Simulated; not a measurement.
# MD summary: Al₃Sc near 800 K

System: Al3Sc (Cu3Au type, fully ordered), cell Sc8Al24, started from the crystal [in the run: it stayed crystalline; mean temperature 772 K (target 800 K); density 2.91 g/cm³, volume +4 % from the start crystal's].

Level of theory: PBE (plane waves, PAW).

| Item | Value |
|---|---|
| number of atoms | 32 |
| time step | 2.0 fs; target pressure 0 GPa |
| sampled time | 4.7 ps (NVE); in preparation the cell's shape was held |
| plane-wave cutoff | 420 eV |
| k-points | 2x2x2 mesh shifted by half a step |
| Fermi-Dirac width | 0.086 eV |
| spin | not polarised; no spin-orbit coupling |

```json
{
 "mean_temperature": "772 ± 1 K",
 "mean_pressure": "-0.04 ± 0.01 GPa",
 "volume_per_atom": "18.0 Å³",
 "density": "2.91 g/cm³",
 "first peak of g(Al-Al)": "2.92 Å, height 4.4",
 "first minimum of g(Al-Al)": "near 3.6 Å",
 "first peak of g(Al-Sc)": "2.93 Å, height 7.7",
 "first minimum of g(Al-Sc)": "near 3.7 Å (within a stretch where g is nil)",
 "coordination of Al (bonds up to Al-Al 3.58, Al-Sc 3.70 Å)": "12.00 (12-fold 100 %)",
 "coordination of Sc (bonds up to Al-Sc 3.70 Å)": "12.00 (12-fold 100 %)",
 "Al-Al-Sc angle": "mean 90°, spread 30°, most frequent near 58°",
 "Sc-Al-Sc angle": "mean 118°, spread 39°, most frequent near 88°",
 "Al-Al-Al angle": "mean 102°, spread 37°, most frequent near 58°",
 "Al-Sc-Al angle": "mean 98°, spread 35°, most frequent near 58°",
 "state": "no diffusion is seen within 4.7 ps, and the crystal keeps its order",
 "mean vibrational (phonon) frequency": "6.7 THz",
 "list of vibrational (phonon) peaks (above a quarter of the tallest; of peaks within two resolution widths the taller alone)": "4.9, 6.4, 8.5 THz (resolution 0.5 THz)"
}
```

Preparation at the same level, by Langevin dynamics: warm 0.08 ps with the thermostat going from 1600 K to 800 K; settle 0.81 ps at 800 K, volume free; hold 0.23 ps at 800 K. A crystal that survives a few picoseconds in a small periodic cell needn't be the stable phase at this temperature. On the run's last frame a denser k-mesh moved the forces by 0.041 eV/Å rms, the static pressure by -0.03 GPa and the free energy by 8 meV/atom, which is about how far such values are converged. Warnings of the run: stress scf threshold loose, symmetry auto disabled.

Averages come from a short run of a small periodic cell.
